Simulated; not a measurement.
Worked sum: surface energy of the Cu(100) slab, the mean of its two faces

We look at the surface energy of the Cu(100) slab, the mean of its two faces. Reaction: 4 Cu (fcc) → cell A.

A: a slab of Cu (fcc, Fm-3m) cut along (100), 4 atoms, square cell of 2.57 Å (6.6 Å²), symmetry P4/nmm, 5.4 Å thick under 16 Å of vacuum, in-plane vectors held at the crystal's; planes from bottom to top: Cu × 4; all atoms within 0.5 Å of the crystal's sites, so no reconstruction; spin state with PBE: run without spin.

Setting: static, neutral cells (PAW) whose structures rest at the PBE level. The program runs with its default PAW set. A dispersion term (D3(BJ), or D4 for r2SCAN) was computed beside these levels and is taken off wherever the name lacks it.

Total energies of the cells in eV, at zero smearing width. They compare only within one column; the weights balance every element.

```tsv
cell	atoms	weight	PBE
A: Cu(100) slab	4	+1	-26499.46407
Cu (fcc)	1	−4	-6625.17438
```

PBE: (-26499.46407) − 4 × (-6625.17438) = 1.2334 eV; dividing by 2 × 6.588 Å² and converting at 16.022 J/m² per eV/Å² gives 1.50 J/m².
